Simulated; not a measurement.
Input for Mo 2H (hh) (in a parent form that need not be the stable one):

Input:
```yaml
crystal:
  lattice:
    - [2.8354982, 0.0, 0.0]
    - [-1.4177491, 2.4556135, 0.0]
    - [0.0, 0.0, 4.6303492]
  atoms:
    - { symbol: Mo, position: [0.0, 0.0, 0.0] }
    - { symbol: Mo, position: [0.3333333, 0.6666667, 0.5] }
basis:
  ecutwfc: 420
  ecutrho_ratio: 4
  xc_grid: 2
kpoints:
  mp_grid: { grid: [21, 21, 11] }
hamiltonian:
  xc: pbe
  dispersion: none
  pseudopotentials: { kind: paw }
scf:
  n_extra_bands: 13
  occupations: { method: fermi_dirac, width: 0.05 }
output:
  forces: true
  stress: true
relax:
  f_tol: 0.01
  max_steps: 60
  cell: { stress_tol: 0.03 }
```

Computed with PBE (plane waves to 420 eV, PAW). No spin–orbit coupling; the runs are not spin-polarised. Its k-point mesh 21×21×11, Fermi–Dirac width 0.05 eV.

Q: Write the closing report of this run, without the band table and long remarks, to eight decimals at most.

A: 
```
SCF converged after 9 iterations
Free energy (F): -9911.176985 eV
Harris-Foulkes:  -9911.176985 eV  (|F-HF|=0.00e0)
Internal energy: -9911.154688 eV  (E = F + TS)
E sigma→0 (E₀):  -9911.165837 eV
Entropy (-TS):   -0.022298 eV (-11.149 meV/atom)
Fermi energy:    20.074851 eV
--- Per-component energies (eV) ---
  E_band       = -126.392404
  E_kinetic    = 881.521664
  E_local      = -1623.699402  (includes V_loc(G=0)·N_el)
  E_nonlocal   = 286.351514
  E_hartree    = 537.457650
  E_xc         = -366.461031
  E_vxc        = -457.330131  (∫ρ·V_xc dr)
  E_paw        = -6402.700385  (= ΣΔE_a)
  E_vpaw       = -288.151433  (= ΣTr[D̂ρ^β])
  E_aug_tail   = 0.000085  (compensation charges beyond the density's cutoff)
  E_ewald      = -3223.624783
  E_smearing   = -0.022298  (= −TS)
  E_closure    = 0.000000  (closes the sum)
  Σ components = -9911.176985   (vs F -9911.176985, Δ=0.00e0)
--- Forces (eV/Å), atoms counted from 1 ---
  atom   1  Mo    0.00000000    0.00000000    0.00000000
  atom   2  Mo     0.00000000     0.00000000     0.00000000
  max |Σ_I F_I| component: 1.39e-17 eV/Å
--- Stress (GPa, compression-positive) ---
       -0.000704       0.000000       0.000000
        0.000000      -0.000704      0.000000
        0.000000      0.000000       0.014755
  P = ⅓ Tr σ = 0.0044 GPa (0.044 kbar)
--- Relaxed structure (7 steps of the walk, 6 accepted, 1 SCFs on fresh bases) ---
  F+E_penalty+E_count = -9911.17698541 eV   max|allowed force component| = 4.857e-17 eV/Å   (the final SCF, on the basis selected at the relaxed cell)
  cell:  # Å, volume = 32.2326 Å³
    - [2.75645922, 0.0, 0.0]
    - [-1.37822961, 2.38716371, 0.0]
    - [0.0, 0.0, 4.89848511]
  atoms:
    - { symbol: Mo, position: [0.0, 0.0, 0.0] }
    - { symbol: Mo, position: [0.33333333, 0.66666667, 0.5] }
```

Cost: about 40 core-seconds (a rough figure).
